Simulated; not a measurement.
A stack in vacuum: In-slab (1×1; four close-packed layers stacked ABCA in a hexagonal cell, a model rather than indium's own tetragonal structure) on WSe2 (1×1), started at antiparallel, no shift (WSe2 trigonal-prismatic (1H); facing atoms over hollows or bridges; layers strained to one cell); the local minimum reached from a spacing of 2.9 Å, and another start can end elsewhere.

All values below come from PBE+D3(BJ) (plane waves to 420 eV, PAW). No spin–orbit coupling; with elements this heavy it can move edges by tenths of an eV. Its k-point mesh 15×15×1, Fermi–Dirac width 0.05 eV. A dipole correction is on.

### Question
Predict its spacing, binding and band alignment.

### Answer
The gap between facing atomic planes comes out as 3.00 Å and the step of the vacuum level across the stack (top less bottom) is -0.32 eV. The in-plane strain of In-slab against the same thin slab relaxed alone comes out as -0.8 %, the interaction energy of the frozen layers comes out as -39.5 meV/Å² and the interaction energy without the D3 term at this geometry comes out as -2.3 meV/Å². The work functions of the lower and upper faces is 4.02 and 3.70 eV, the electron and hole barriers of WSe2, by shifting the isolated sheet's edges rigidly with the potential inside it is 0.58 and 1.06 eV and the work function of the free In-slab face comes out as 3.74 eV. The electron barrier by the Schottky–Mott rule, from the layers frozen as in the stack is 0.33 eV.
